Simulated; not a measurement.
The reference is Mg$_{2}$Sn (space group Fm-3m, No. 225; a = 6.8176 Å; relaxed with 0.1 eV smearing). Axes: x, y, z lie along the cube axes.

Computed with PBE, no spin-orbit coupling.

Before the change:

```
Quantity                        Result
-----------------------------  -------
Shortest interatomic distance  2.952 Å
```

Perturbation: biaxial strain −2.08 %, plane normal [111], relaxed out of plane (Cartesian); in-plane vectors clamped, the third vector and the atoms free.

Q: What does the calculation give for the out-of-plane strain after the change?

A: The out-of-plane strain amounts to +1.11 %.

Q: What does the calculation give for the in-plane stress after the change?

A: The mean in-plane stress (compression positive) amounts to +2.0 GPa.

Q: How does this affect the energy relative to the base?

A: The energy goes up by 6.7 meV/atom.

Q: How does this affect the shortest interatomic distance?

A: The shortest interatomic distance decreases by 0.043 Å to 2.909 Å.

Whether these cells are dynamically stable was not tested.
